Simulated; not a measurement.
H on several surfaces, at the site that PBE finds strongest, against ½ H2(g): adsorption energy (eV) by functional, in the program (plane waves, PAW). All structures are PBE's; the other columns are single points with references at the same level. No spin-orbit coupling, Hubbard U or dispersion.

```
system                                                                                     PBE   RPBE  r2SCAN
---------------------------------------------------------------------------------------  -----  -----  ------
fcc Al (111), top Al, 28 Å² an adsorbate                                                  0.21   0.27    0.21
hcp Ru (0001), hollow Ru-Ru-Ru, 26 Å² an adsorbate                                       -0.64  -0.48   -0.70
fcc Pt (111), hollow Pt-Pt-Pt over Pt at depth 4.6 Å, 27 Å² an adsorbate                 -0.46  -0.30   -0.54
hcp Ti (0001), hollow Ti-Ti-Ti over Ti at depth 2.2 Å, 30 Å² an adsorbate                -1.09  -0.99   -1.24
hexagonal WC (0001) (cut with W on top), bridge W-W, 30 Å² an adsorbate                  -0.89  -0.74   -0.99
hcp Co, ferromagnetic (0001), hollow Co-Co-Co, 22 Å² an adsorbate                        -0.54  -0.37       –
fcc Cu (100), hollow Cu-Cu-Cu-Cu over Cu at depth 1.8 Å, 26 Å² an adsorbate              -0.15   0.00   -0.23
rock-salt TiC (100) (cut with C + Ti on top), top C, 38 Å² an adsorbate                  -0.47  -0.32   -0.51
fcc Au (111), hollow Au-Au-Au over Au at depth 4.8 Å, 30 Å² an adsorbate                  0.17   0.34    0.15
bcc Mo (110), hollow Mo-Mo-Mo, 28 Å² an adsorbate                                        -0.75  -0.62   -0.82
fcc Ni, ferromagnetic (111), hollow Ni-Ni-Ni over Ni at depth 4.0 Å, 21 Å² an adsorbate  -0.56  -0.39       –
bcc Ta (110), hollow Ta-Ta-Ta, 31 Å² an adsorbate                                        -0.97  -0.85   -1.10
```

The rows are a random draw from the class, without slabs that broke up, higher cuts of a face and adsorbates that left their site. Mean shift from PBE over these rows: RPBE 0.14 eV (from 0.06 to 0.17, 12 rows); r2SCAN -0.07 eV (from -0.15 to 0.00, 10 rows).

The program is a code for electronic structure.
